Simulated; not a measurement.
**Nb: uniaxial strain ε_yy = +3.59 %**

Consider Nb in the bcc (W type) structure (space group Im-3m, No. 229; a = 3.3096 Å). Axes: x, y, z lie along the cube axes.

It is then changed as follows: the cell is stretched by 3.59 % along y with no lateral relaxation; the atoms relax in the strained cell.

Level of theory: PBE, scalar-relativistic without spin-orbit coupling. Γ-centred 20×20×20 mesh, Fermi–Dirac width 0.05 eV.

The volume per atom increases by 0.65 Å³ (18.13 Å³ → 18.78 Å³) and the energy rises by 17 meV/atom. The pressure (mean of the normal stresses, compression positive) goes from zero to -5.5 GPa and the band gap remains zero. The stress (xx, yy, zz, yz, xz, xy; compression positive) comes out as (-4.2, -8.0, -4.2, 0.0, 0.0, 0.0) GPa (rough).

Cost of the whole job for the changed cell (relaxation, final SCF and bands): about 17 core-seconds (a rough figure).

Without a gap, meshes like the base's 20×20×20 leave anisotropic stresses uncertain by several tenths of a GPa, and small strain energies with them. Whether these cells are dynamically stable was not tested. The final runs are not spin-polarised.
